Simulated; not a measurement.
A structure of blue-P on blue-P (blue-P a predicted or substrate-bound sheet, here free) off equilibrium:

```yaml
crystal:
  lattice:
    - [8.60895, 0.00000, 0.00000]
    - [-4.30448, 7.45557, 0.00000]
    - [0.00000, 0.00000, 23.98000]
  atoms:
    - { symbol: P, position: [0.19048, 0.23810, 0.37531] }
    - { symbol: P, position: [0.33333, 0.66667, 0.37531] }
    - { symbol: P, position: [0.47619, 0.09524, 0.37531] }
    - { symbol: P, position: [0.61905, 0.52381, 0.37531] }
    - { symbol: P, position: [0.76190, 0.95238, 0.37531] }
    - { symbol: P, position: [0.90476, 0.38095, 0.37531] }
    - { symbol: P, position: [0.04762, 0.80952, 0.37531] }
    - { symbol: P, position: [0.23810, 0.04762, 0.42702] }
    - { symbol: P, position: [0.38095, 0.47619, 0.42702] }
    - { symbol: P, position: [0.52381, 0.90476, 0.42702] }
    - { symbol: P, position: [0.66667, 0.33333, 0.42702] }
    - { symbol: P, position: [0.80952, 0.76191, 0.42702] }
    - { symbol: P, position: [0.95238, 0.19048, 0.42702] }
    - { symbol: P, position: [0.09524, 0.61905, 0.42702] }
    - { symbol: P, position: [0.90476, 0.52381, 0.57298] }
    - { symbol: P, position: [0.76191, 0.80952, 0.57298] }
    - { symbol: P, position: [0.04762, 0.23810, 0.57298] }
    - { symbol: P, position: [0.33333, 0.66667, 0.57298] }
    - { symbol: P, position: [0.19048, 0.95238, 0.57298] }
    - { symbol: P, position: [0.47619, 0.38095, 0.57298] }
    - { symbol: P, position: [0.61905, 0.09524, 0.57298] }
    - { symbol: P, position: [0.95238, 0.76191, 0.62469] }
    - { symbol: P, position: [0.80952, 0.04762, 0.62469] }
    - { symbol: P, position: [0.09524, 0.47619, 0.62469] }
    - { symbol: P, position: [0.38095, 0.90476, 0.62469] }
    - { symbol: P, position: [0.23810, 0.19048, 0.62469] }
    - { symbol: P, position: [0.52381, 0.61905, 0.62469] }
    - { symbol: P, position: [0.66667, 0.33333, 0.62469] }
```

Method: PBE+D3(BJ) (plane waves to 420 eV, PAW). Scalar-relativistic, without spin–orbit coupling. Its k-point mesh 6×6×1, Fermi–Dirac width 0.01 eV. A dipole correction is on.

Task: What forces act on the atoms (eV/Å, in the order given)?

Result: 
```tsv
atom	Fx	Fy	Fz
P1	-0.010	0.018	-0.092
P2	0.000	0.000	-0.115
P3	0.008	-0.002	-0.073
P4	-0.006	-0.005	-0.073
P5	-0.010	-0.018	-0.092
P6	-0.002	0.008	-0.073
P7	0.020	0.000	-0.092
P8	0.002	0.054	0.025
P9	-0.034	0.025	0.109
P10	-0.005	-0.042	0.109
P11	0.000	0.000	0.142
P12	0.046	-0.028	0.025
P13	-0.047	-0.025	0.025
P14	0.039	0.017	0.109
P15	-0.034	-0.025	-0.109
P16	-0.047	0.025	-0.025
P17	0.046	0.028	-0.025
P18	0.000	0.000	-0.142
P19	0.002	-0.054	-0.025
P20	0.039	-0.017	-0.109
P21	-0.005	0.042	-0.109
P22	-0.010	-0.018	0.092
P23	-0.010	0.018	0.092
P24	-0.006	0.005	0.073
P25	0.008	0.002	0.073
P26	0.020	0.000	0.092
P27	-0.002	-0.008	0.073
P28	0.000	0.000	0.115
```
